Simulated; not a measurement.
**AlAs, pressure series**

The reference is AlAs in the wurtzite structure (space group P6_3mc, No. 186; a model cell, its experimental status unchecked).

```
AlAs
1.0
    4.00332     0.00000     0.00000
   -2.00166     3.46698     0.00000
    0.00000     0.00000     6.58051
Al As
2 2
Direct
  0.66667   0.33333   0.99985
  0.33333   0.66667   0.49985
  0.66667   0.33333   0.62535
  0.33333   0.66667   0.12535
```

Cell and atoms are relaxed at each pressure.

Levels (PAW, earlier PAW set): PBEsol (420 eV, scalar-relativistic without spin-orbit coupling); HSE06 (420 eV, no SOC); PBEsol+SOC (420 eV, noncollinear with spin-orbit coupling).

Band gaps by level, all at the geometries relaxed with PBEsol:

| case | PBEsol | HSE06 | PBEsol+SOC |
|---|---|---|---|
| base | 1.64 eV | 2.41 eV | 1.54 eV |
| pressure −1 GPa | 1.63 eV | 2.40 eV | 1.53 eV |
| pressure 1.8 GPa | 1.65 eV | 2.40 eV | 1.55 eV |
| pressure 9 GPa | 1.59 eV | 2.34 eV | 1.49 eV |
| pressure 18 GPa | 1.52 eV | 2.28 eV | 1.41 eV |
| pressure 30 GPa | 1.29 eV | 2.02 eV | 1.18 eV |
| pressure 45 GPa | 0.94 eV | 1.65 eV | 0.82 eV |
| pressure 60 GPa | 0.52 eV | 1.21 eV | 0.40 eV |

Single points use the geometry relaxed with PBEsol. HSE06 was sampled on its mesh, a few special points and the semilocal edge points, so its gap is an upper bound. The spin-orbit shifts are approximate. Load acts through the strain it causes; cell and atoms are relaxed under it. No phonon test of stability was made. No other phases were tried under pressure. This is not the structure that AlAs has at room temperature and ambient pressure.
